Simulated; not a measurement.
## Cubic anti-perovskite Mn3GeN, magnetic orders

Start from Mn₃GeN in the anti-perovskite structure (space group Pm-3m, No. 221; a = 3.765 Å; ferromagnetic; an idealised cubic cell built from the prototype, not a measured structure).

Each order is collinear and relaxed in cell and atoms. The three antiparallel starts leave the cubic cell (in table order, to Pmmm, P4/mmm and Amm2), so their energies include the distortion as well as the change of order. Arrows give the starting signs on the magnetic atoms.

Method: Kohn–Sham DFT with the PBE functional, run with PAW and 420 eV plane waves, without spin-orbit coupling.

Notes on the quantities. energy relative to the base: σ→0; to 0.01 eV only: unlike meshes or grids.

```tsv
variant	energy relative to the base	magnetic state	largest site moment	volume per atom
base	0.00 eV/atom	ferromagnetic	0.75 μB	10.67 Å³
non-magnetic	+0.05 eV/atom	–	–	10.57 Å³
↑↑↓↓↑↓ start, q = (0, 0, 1/2), 10 atoms	-0.02 eV/atom	ferrimagnetic	2.08 μB	11.19 Å³
↑↑↑↓↓↓ start, q = (1/2, 1/2, 1/2), 10 atoms	-0.03 eV/atom	antiferromagnetic (moments cancel)	1.84 μB	11.21 Å³
↑↓↑↓↑↓ start, q = (0, 1/2, 1/2), 10 atoms	-0.01 eV/atom	antiferromagnetic (moments cancel)	1.56 μB	10.96 Å³
```

Other magnetic orders, which the real material may have, were not ruled out, among them the non-collinear triangular ones common in Mn anti-perovskite nitrides. No phonon test of stability was made. Spin-polarised in the final run: base, ↑↑↓↓↑↓ start, q = (0, 0, 1/2), 10 atoms, ↑↑↑↓↓↓ start, q = (1/2, 1/2, 1/2), 10 atoms and ↑↓↑↓↑↓ start, q = (0, 1/2, 1/2), 10 atoms; the other runs are not. Mn3GeN is magnetic at this level: all four spin-polarised runs end below the non-magnetic one.
